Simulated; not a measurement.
Consider PbTe in the rock salt structure (space group Fm-3m, No. 225; a = 6.5694 Å). Axes: x, y, z lie along the cube axes.

The values are results of Kohn–Sham DFT with the PBE functional, run with PAW and 420 eV plane waves, no SOC, earlier PAW set, not measurements.

For the base:

| Quantity | Result |
|---|---|
| Valley order | L along ⟨111⟩ 0.83 eV; a point along ⟨110⟩, about 0.5 Å⁻¹ from Γ 1.37 eV; a point along ⟨100⟩, about 0.3 Å⁻¹ from Γ 1.81 eV |
| Smallest direct gap | 0.83 eV |

Perturbation: strain tensor (xx, yy, zz, yz, xz, xy) = (+1.04, −0.63, +2.13, −0.24, +0.06, −0.20) %, atoms relaxed at fixed cell.

Question: Predict the new valley order.

Answer: The valley order (the lowest conduction-band minima on the path, energy above the VBM, named in the base's zone) becomes L along [111] 0.82 eV; L along [1-1-1] 0.83 eV; L along [11-1] 0.83 eV; L along [1-11] 0.85 eV (base: L along ⟨111⟩ 0.83 eV; a point along ⟨110⟩, about 0.5 Å⁻¹ from Γ 1.37 eV; a point along ⟨100⟩, about 0.3 Å⁻¹ from Γ 1.81 eV).

Question: Predict the new smallest direct gap.

Answer: The smallest direct gap grows by 0.013 eV (0.83 eV → 0.85 eV).

Spin-orbit coupling, missing from the scalar runs, can matter with Pb and Te. Semilocal Kohn–Sham gaps tend to fall short of experiment. Stability against distortions was not tested.
